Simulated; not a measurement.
The reference is MgB2 (space group P6/mmm, No. 191; a = 3.075 Å, c = 3.525 Å; relaxed with 0.1 eV smearing). Axes: x lies along a and z along c of the hexagonal cell.

All numbers come from PBE, PAW, 420 eV (without spin-orbit coupling).

Perturbation: every lattice vector is stretched by 1.50 %, atoms relaxed at fixed cell.

Predict the stress tensor and what it implies for the stiffness.

Stress of the strained cell less that of the base (GPa, compression positive):
```
   -7.1     0.0     0.0
    0.0    -7.1     0.0
    0.0     0.0    -4.5
```

Then B = −ΔP/(ΔV/V₀) with ΔV/V₀ = 0.0457 gives secant stiffness values (nonlinear terms included at this strain): B (at held cell shape, above the free-shape value) ≈ 137 GPa.

As a check, the harmonic strain energy −½ V₀ Δσ:ε is 8.5 meV/atom; the computed energy rise is 8.9 meV/atom.

Whether these cells are dynamically stable was not tested. All final runs are without spin polarisation.
